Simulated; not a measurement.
Base system: SnSe2 in the CdI2 type structure (space group P-3m1, No. 164; layered, stacked along the Cartesian z axis).

```
SnSe2
1.0
    3.84018     0.00000     0.00000
   -1.92009     3.32569     0.00000
    0.00000     0.00000     6.00656
Sn Se
1 2
Cartesian
  0.00000   0.00000   0.00000
  0.00000   2.21713   1.59353
  1.92009   1.10856   4.41303
```

Computed with PBE-D3(BJ), without spin-orbit coupling.

For the base:

```
Property               Value
-------------------  -------
Smallest direct gap  0.82 eV
```

Modification: every lattice vector is shortened by 1.00 %, atoms relaxed at fixed cell.

Question: How does this affect the mean gap deformation potential ΔEg/Δln V (Eg being the fundamental, indirect gap), largest internal atomic displacement and smallest direct gap?

Answer: The mean gap deformation potential ΔEg/Δln V is +2.0 eV (the indirect gap falls from 0.36 eV to 0.30 eV); the largest internal atomic displacement amounts to 0.024 Å; the smallest direct gap increases by 0.11 eV (0.82 eV → 0.93 eV).

The modified cell carries an imposed strain; the base is relaxed. Stability against distortions was not tested. The small gap of SnSe2 under isotropic strain −1.00 % can change with the level of theory.
